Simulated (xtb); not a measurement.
xtb 6.7.1, GFN1-xTB: Ca(amdMe)(nacnac)(dme), 54 atoms. The geometry is a generated start, not checked to be a minimum at this level.

```yaml
method: GFN1-xTB
"--acc": 1 (default)
"--etemp (K)": 300 (default)
detailed input (--input): "none: ANC optimiser, Lindh (1995) Hessian, microcycle=20, maxdispl=1.0, hlow=0.01 (default)"
basis_functions: 158
valence_electrons: 126
```

The structure is relaxed from this start with --opt LEVEL for the levels crude, sloppy, loose, lax, normal, tight, vtight, extreme, once each. Up to the end of the extreme run atoms move by at most 0.50 Å along an axis.

**Question.** Which level is enough to come within 1 meV of the tightest end point?

**Answer.** normal: 34 cycles against 68, ending 0.80 meV above.

```tsv
level	cycles	energy above the extreme run (meV)	gradient norm (eV/Å)
crude	6	74	0.24
sloppy	18	9.3	0.18
loose	20	6.4	0.16
lax	22	5.0	0.056
normal	34	0.80	0.017
tight	44	0.21	0.0040
vtight	65	0.010	0.0014
extreme	68	—	0.0012
```
